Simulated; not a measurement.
Input:

```xyz
6
Lattice="3.1807 0.0000 0.0000 -1.5903 2.8397 0.0000 0.0000 0.0000 12.7862" Properties=species:S:1:pos:R:3 pbc="T T T"
W      1.5903     0.9449     9.5897
W      0.0000     1.8948     3.1966
Se     1.5903     0.9362     4.8983
Se     0.0000     1.9035    11.2914
Se     0.0000     1.9035     7.8879
Se     1.5903     0.9362     1.4948
```

No spin polarisation.

All numbers come from PBE-D3(BJ), no SOC. Γ-centred 12×12×3 mesh, Fermi–Dirac width 0.05 eV.

**Question.** Predict the smallest direct gap, band gap, electron mass and hole mass.

**Answer.** 
```json
{
  "smallest_direct_gap": "1.75 eV",
  "band_gap": "0.87 eV",
  "electron_mass": "0.41 mₑ along x, 0.48 mₑ along y, 0.39 mₑ along z (off the special points)",
  "hole_mass": "1.0 mₑ along x, 0.67 mₑ along y, 1.2 mₑ along z (at Γ)"
}
```

Spin-orbit coupling, missing from the scalar runs, can matter with W. The cells carry an imposed strain or load. Effective masses come from finite differences of ±0.01 Å⁻¹. Stability against distortions was not tested. The cell was made from WSe2 (space group P6_3/mmc, No. 194; layered, stacked along the Cartesian z axis) by this change: uniaxial strain ε_xx = −3.00 %.
